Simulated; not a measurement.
The parent structure is TiB2 (space group P6/mmm, No. 191; a = 3.032 Å, c = 3.224 Å; relaxed with 0.1 eV smearing). Axes: x lies along a and z along c of the hexagonal cell.

Structures relaxed with PBE, without spin-orbit coupling.

Base:

Simulated powder pattern, Cu Kα1, λ = 1.54056 Å (kinematic, ideal powder, no thermal factors, no anomalous dispersion; the 10 strongest lines at most, above 2 %, up to 2θ = 90°):

```json
[
 {"2θ (°)": "27.65", "I/Imax (%)": "20", "hkl": "(001)"},
 {"2θ (°)": "34.11", "I/Imax (%)": "57", "hkl": "(100)"},
 {"2θ (°)": "44.46", "I/Imax (%)": "100", "hkl": "(101)"},
 {"2θ (°)": "57.09", "I/Imax (%)": "9.2", "hkl": "(002)"},
 {"2θ (°)": "61.07", "I/Imax (%)": "22", "hkl": "(110)"},
 {"2θ (°)": "68.21", "I/Imax (%)": "13", "hkl": "(102)"},
 {"2θ (°)": "68.31", "I/Imax (%)": "8.7", "hkl": "(111)"},
 {"2θ (°)": "71.84", "I/Imax (%)": "5.4", "hkl": "(200)"},
 {"2θ (°)": "78.61", "I/Imax (%)": "15", "hkl": "(201)"},
 {"2θ (°)": "88.45", "I/Imax (%)": "15", "hkl": "(112)"}
]
```

One thing is altered: a pure shear with ε_xz = ε_zx = 0.0171, atoms relaxed at fixed cell.

After the change:

Simulated powder pattern, Cu Kα1, λ = 1.54056 Å (kinematic, ideal powder, no thermal factors, no anomalous dispersion; the 10 strongest lines at most, above 2 %, up to 2θ = 90°):

```json
[
 {"2θ (°)": "27.66", "d (Å)": "3.222", "I/Imax (%)": "34", "hkl": "(001)"},
 {"2θ (°)": "34.12", "d (Å)": "2.626", "I/Imax (%)": "100", "hkl": "(010)"},
 {"2θ (°)": "43.79", "d (Å)": "2.065", "I/Imax (%)": "61", "hkl": "(101)"},
 {"2θ (°)": "44.47", "d (Å)": "2.036", "I/Imax (%)": "58", "hkl": "(011)"},
 {"2θ (°)": "45.15", "d (Å)": "2.006", "I/Imax (%)": "56", "hkl": "(1 0 -1)"},
 {"2θ (°)": "57.12", "d (Å)": "1.611", "I/Imax (%)": "16", "hkl": "(002)"},
 {"2θ (°)": "61.07", "d (Å)": "1.516", "I/Imax (%)": "26", "hkl": "(110)"},
 {"2θ (°)": "61.10", "d (Å)": "1.516", "I/Imax (%)": "13", "hkl": "(2 -1 0)"},
 {"2θ (°)": "77.67", "d (Å)": "1.228", "I/Imax (%)": "9.3", "hkl": "(201)"},
 {"2θ (°)": "78.61", "d (Å)": "1.216", "I/Imax (%)": "9.0", "hkl": "(021)"}
]
```

The indices refer to the base's conventional cell; one index is shown for lines that coincide. The space group is now C2/m (No. 12).

The cells carry an imposed strain or load. No phonon test of stability was made. All final runs are without spin polarisation.
